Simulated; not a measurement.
**Effect of uniaxial strain ε_xx = −0.50 % on Y**

Base system: Y in the hcp (Mg type) structure (space group P6_3/mmc, No. 194; a = 3.6523 Å, c = 5.7029 Å; relaxed with 0.1 eV smearing). Axes: x lies along a and z along c of the hexagonal cell.

The change: the cell is compressed by 0.50 % along x with no lateral relaxation; the atoms relax in the strained cell.

Calculations: unnamed code, PBE, PAW, cutoff 420 eV, scalar-relativistic without spin-orbit coupling. k-mesh 18×18×10 (Γ-centred); smearing 0.1 eV (Fermi–Dirac).

The volume per atom falls by 0.16 Å³ to 32.78 Å³ and the space group becomes Cmcm (No. 63) (base: P6_3/mmc (No. 194)). The shortest interatomic distance decreases by 0.004 Å to 3.542 Å and the energy is nearly the same. The band gap remains zero and the stress (xx, yy, zz, yz, xz, xy; compression positive) comes out as (0.4, 0.1, 0.1, 0.0, 0.0, 0.0) GPa.

Cost of the whole job for the changed cell (relaxation, final SCF and bands): around 25 core-seconds (rough).

Stability against distortions was not tested. The final runs are not spin-polarised.
